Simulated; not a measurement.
Base system: BeTe in the zinc blende structure (space group F-43m, No. 216; a = 5.6635 Å). Axes: x, y, z lie along the cube axes.

Computed with PBE (PAW; 420 eV plane waves; no spin-orbit coupling).

Base values:

| Item | Value |
|---|---|
| Shortest interatomic distance | 2.452 Å |
| Valence-band top at Γ | 0.00, 0.00, 0.00 eV |
| Band gap | 2.03 eV |

Now apply this change: uniaxial strain ε_zz = +0.50 %, all other strain components held at zero; the atoms relax in the strained cell.

Task: Predict the new shortest interatomic distance, valence-band top at Γ and band gap.

Result: The shortest interatomic distance increases by 0.004 Å to 2.456 Å; the valence-band top at Γ (three highest levels, from the VBM) becomes 0.00, 0.00, -0.03 eV (base: 0.00, 0.00, 0.00 eV); the band gap is nearly the same (2.03 eV against 2.02 eV).

Spin-orbit coupling, missing from the scalar runs, can matter with Te. Whether these cells are dynamically stable was not tested.
